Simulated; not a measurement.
## One structure in several materials: (100) film, 3 layers, bare

All values below come from PBE (plane waves to 420 eV, PAW).

Model cells with vacuum, each cut from its own PBE crystal and relaxed in the symmetry of the start; in-plane lattice held, smallest surface cell. Spin was allowed only where a name says so.

Scalar-relativistic, no spin-orbit coupling.

```json
[
 {"material": "Al (fcc)", "work function (eV)": "4.42"},
 {"material": "Pt (fcc), spin-polarised, net moment 0.0 μB", "work function (eV)": "[?]"},
 {"material": "Ca (fcc)", "work function (eV)": "2.75"},
 {"material": "Au (fcc)", "work function (eV)": "[?]"},
 {"material": "Cu (fcc)", "work function (eV)": "4.62"},
 {"material": "Pd (fcc), spin-polarised, net moment 0.8 μB", "work function (eV)": "5.08"},
 {"material": "Ir (fcc), spin-polarised, net moment 0.0 μB", "work function (eV)": "5.39"},
 {"material": "Ni (fcc), spin-polarised, net moment 2.1 μB", "work function (eV)": "4.89"},
 {"material": "Rh (fcc), spin-polarised, net moment 0.0 μB", "work function (eV)": "4.95"}
]
```

Question: Some entries are withheld; supply them.

Answer: 
- Pt (fcc), spin-polarised, net moment 0.0 μB, work function (eV): 5.66
- Au (fcc), work function (eV): 5.13
